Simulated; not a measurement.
# Effect of pressure 7 GPa on CdGeAs2

Consider CdGeAs$_{2}$ in the chalcopyrite structure (space group I-42d, No. 122; a = 6.047 Å, c = 11.490 Å).

It is then changed as follows: cell and atoms relaxed at a pressure of 7 GPa.

Calculations: PBE (PAW; 420 eV plane waves; no spin-orbit coupling). Settings: 8×8×8 k-points, 0.05 eV Fermi–Dirac smearing.

| quantity | base | changed | shift |
|---|---|---|---|
| volume per atom | 26.26 Å³ | 23.65 Å³ | -2.61 Å³ |
| density | 5.29 g/cm³ | 5.88 g/cm³ | +0.585 g/cm³ |
| lattice parameter a | 604.7 pm | 586.0 pm | -18.7 pm |
| c/a ratio | 1.900 | 1.880 | -0.020 |
| shortest interatomic distance | 248.4 pm | 240.2 pm | -8.2 pm |
| enthalpy H = E + PV relative to the base's energy | – | +1.08 eV/atom | – |

Cost of the whole job for the changed cell (relaxation, final SCF and bands): very roughly 5 core-minutes.

Load acts through the strain it causes; cell and atoms are relaxed under it. No phonon test of stability was made. Competing high-pressure phases were not computed. All final runs are without spin polarisation.
